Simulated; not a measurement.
A structure of (Pb,Sn)Se alloy cell Pb7SnSe8 (rock salt start) off equilibrium:

```xyz
16
Lattice="0.0001 6.1922 6.1926 6.1923 0.0000 6.1927 6.1922 6.1922 0.0001" Properties=species:S:1:pos:R:3 pbc="T T T"
Pb     0.0187     0.0217     0.0080
Sn     3.0941     3.0842    -0.0314
Pb     3.0726    -0.0298     3.0743
Pb     6.1774     3.0922     3.1062
Pb     0.0266     3.1378     3.1327
Pb     3.1237     6.2128     3.0906
Pb     3.0875     3.0636     6.1639
Pb     6.1632     6.1653     6.1795
Se     3.0895     3.0991     3.0908
Se     6.2122     6.2231     3.1270
Se     6.2393     3.1139     6.1986
Se     9.2811     6.1496     6.1690
Se     3.0677     6.1798     6.1696
Se     6.1595     9.2889     6.2176
Se     6.2207     6.2301     9.3169
Se     9.3126     9.2994     9.3070
```

These are PBE (plane waves to 420 eV, PAW) values and carry that method's errors. Spin–orbit coupling is left out. Its k-point mesh 4×4×4, Fermi–Dirac width 0.01 eV.

Question: What forces act on the atoms (eV/Å, in the order given), and what is the pressure?

Answer: 
| atom | Fx | Fy | Fz |
|---|---|---|---|
| Pb1 | -0.089 | -0.060 | -0.032 |
| Sn2 | 0.004 | 0.045 | 0.007 |
| Pb3 | 0.077 | 0.067 | 0.051 |
| Pb4 | 0.026 | 0.018 | -0.010 |
| Pb5 | -0.032 | -0.029 | -0.033 |
| Pb6 | -0.071 | -0.062 | -0.055 |
| Pb7 | -0.009 | -0.007 | 0.007 |
| Pb8 | 0.083 | 0.067 | 0.057 |
| Se9 | 0.065 | 0.017 | -0.075 |
| Se10 | -0.018 | -0.015 | -0.041 |
| Se11 | -0.010 | -0.043 | 0.031 |
| Se12 | -0.012 | -0.054 | 0.037 |
| Se13 | 0.079 | 0.094 | 0.030 |
| Se14 | 0.008 | 0.031 | -0.044 |
| Se15 | -0.041 | -0.047 | -0.028 |
| Se16 | -0.062 | -0.022 | 0.099 |

Pressure: 0.19 GPa.
